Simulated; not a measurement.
# Ga2O3 under a change: Sb on a Ga site

Start from a 20-atom supercell of Ga2O3 in the corundum structure (space group R-3c, No. 167; a = 5.058 Å, c = 13.623 Å (hexagonal axes)) at its relaxed geometry.

It is then changed as follows: a neutral Sb on a Ga site, atoms relaxed at fixed cell, starting from a slightly rattled geometry.

All numbers come from PBE, no spin-orbit coupling. Settings: 5×4×5 k-points, 0.01 eV Fermi–Dirac smearing.

```json
[
 {"quantity": "gap of the supercell", "base": "2.41 eV", "changed": "1.41 eV", "shift": "-1.005 eV"},
 {"quantity": "total moment of the cell", "base": "–", "changed": "0.0 μB", "shift": "–"},
 {"quantity": "shift of the substituted atom off its lattice site", "base": "–", "changed": "0.21 Å", "shift": "–"}
]
```

Final structure:

```yaml
crystal:
  lattice:
    - [5.05768, 0.00000, 0.00000]
    - [0.00000, 5.84010, 4.54105]
    - [0.00000, -2.92005, 4.54105]
  atoms:
    - { symbol: Sb, position: [0.00929, 0.36955, 0.74125] }
    - { symbol: Ga, position: [0.49473, 0.85638, 0.21726] }
    - { symbol: Ga, position: [0.99231, 0.13820, 0.30067] }
    - { symbol: Ga, position: [0.50777, 0.65498, 0.78859] }
    - { symbol: Ga, position: [0.99762, 0.64976, 0.27839] }
    - { symbol: Ga, position: [0.50555, 0.13610, 0.79659] }
    - { symbol: Ga, position: [0.01000, 0.85554, 0.70592] }
    - { symbol: Ga, position: [0.49203, 0.35610, 0.21344] }
    - { symbol: O, position: [0.80845, 0.74556, 0.98671] }
    - { symbol: O, position: [0.31040, 0.24232, 0.50653] }
    - { symbol: O, position: [0.84824, 0.40236, 0.32406] }
    - { symbol: O, position: [0.35345, 0.90041, 0.85106] }
    - { symbol: O, position: [0.34318, 0.60109, 0.15027] }
    - { symbol: O, position: [0.84386, 0.08875, 0.64830] }
    - { symbol: O, position: [0.21446, 0.21943, 0.03521] }
    - { symbol: O, position: [0.70331, 0.74646, 0.49128] }
    - { symbol: O, position: [0.17787, 0.62720, 0.62485] }
    - { symbol: O, position: [0.66228, 0.09045, 0.14839] }
    - { symbol: O, position: [0.58346, 0.40120, 0.85159] }
    - { symbol: O, position: [0.15022, 0.90353, 0.34347] }
```

Other magnetic orders, which the real material may have, were not ruled out. In so small a cell the defect repeats every few ångströms: this is an ordered compound, not a dilute defect. With Sb present, leaving out spin-orbit coupling can change the band edges. Starting moments died away, wholly or in part, for Sb on a Ga site; another magnetic solution may exist. The defect cell is spin-polarised and ends with 0.0 μB.
